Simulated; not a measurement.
# PtGe, response to strain

Consider PtGe (space group Pnma, No. 62; a = 5.819 Å, b = 3.757 Å, c = 6.175 Å). Axes: x, y, z lie along a, b, c of the conventional cell.

Strains are applied to the cell and any free atomic positions relax; under biaxial strain the out-of-plane vector relaxes too.

Levels (PAW): PBE (420 eV, scalar-relativistic without spin-orbit coupling); r2SCAN (500 eV, scalar-relativistic without spin-orbit coupling).

The base cell above is that of PBE; each level relaxes its own structures.

Notes on the quantities. pressure: mean of the normal stresses, compression positive.

| case | pressure, PBE | pressure, r2SCAN |
|---|---|---|
| biaxial strain −4.77 %, plane normal [001], relaxed out of plane | 7.0 GPa | 8.1 GPa |
| biaxial strain −0.61 %, plane normal [001], relaxed out of plane | 0.8 GPa | 1.0 GPa |
| strain tensor (xx, yy, zz, yz, xz, xy) = (+0.89, +0.52, −2.00, +0.37, −0.21, −1.08) % | 0.9 GPa | 1.1 GPa |

The two levels differ by at most about 1.1 GPa. Both put the −4.77 % case far above the other two, which lie too close together to rank.

Without a gap, meshes like the base's 8×12×8 leave anisotropic stresses uncertain by several tenths of a GPa, and small strain energies with them. Stability against distortions was not tested. The final runs are not spin-polarised.
